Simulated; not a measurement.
The parent structure is SiS$_{2}$ in the 2H-MoS2 type structure (space group P6_3/mmc, No. 194; a = 3.1791 Å, c = 11.3163 Å; a hypothetical phase, not in the database extracts checked; layered, stacked along the Cartesian z axis). Axes: x lies along a and z along c of the hexagonal cell.

Now apply this change: the symmetric strain tensor [0.0063 -0.0110 0.0117; -0.0110 0.0007 0.0029; 0.0117 0.0029 -0.0138]; the atoms relax in the strained cell. They leave the 2H-MoS2 arrangement: the sulfur layers slide, and Si goes from trigonal-prismatic to octahedral coordination (space group P-1). All results below are for this new structure.

Levels (PAW, earlier PAW set): PBEsol-D3(BJ) (420 eV, no SOC); r2SCAN (500 eV, scalar-relativistic without spin-orbit coupling); HSE06 (420 eV, no spin-orbit coupling); PBEsol+SOC (420 eV, noncollinear with spin-orbit coupling).

One geometry, relaxed with PBEsol-D3(BJ), under each level:

```csv
level,band gap,lowest conduction level above the VBM at special points
PBEsol-D3(BJ),0.96 eV,R 0.98 eV; V 1.04 eV; U 1.05 eV; X 1.10 eV
r2SCAN,1.41 eV,R 1.44 eV; V 1.49 eV; U 1.50 eV; X 1.54 eV
HSE06,…,…
PBEsol+SOC,0.95 eV,R 0.98 eV; V 1.04 eV; U 1.05 eV; X 1.10 eV
```

Task: Give the withheld HSE06 results.

Result: 
- HSE06, band gap: 1.89 eV
- HSE06, lowest conduction level above the VBM at special points: R 1.92 eV; V 1.98 eV; U 1.98 eV

Single points use the geometry relaxed with PBEsol-D3(BJ). HSE06 gaps are upper bounds (no full band path). Differences between runs with and without spin-orbit coupling are approximate. Whether these cells are dynamically stable was not tested. The runs without spin-orbit coupling are not spin-polarised. Under strain tensor (xx, yy, zz, yz, xz, xy) = (+0.63, +0.07, −1.38, +0.29, +1.17, −1.10) % the cell ends well below the base's energy, since the atoms slid into the octahedral arrangement, so the base is not the lowest-energy arrangement at this level. k-point labels follow each cell's own Brillouin zone.
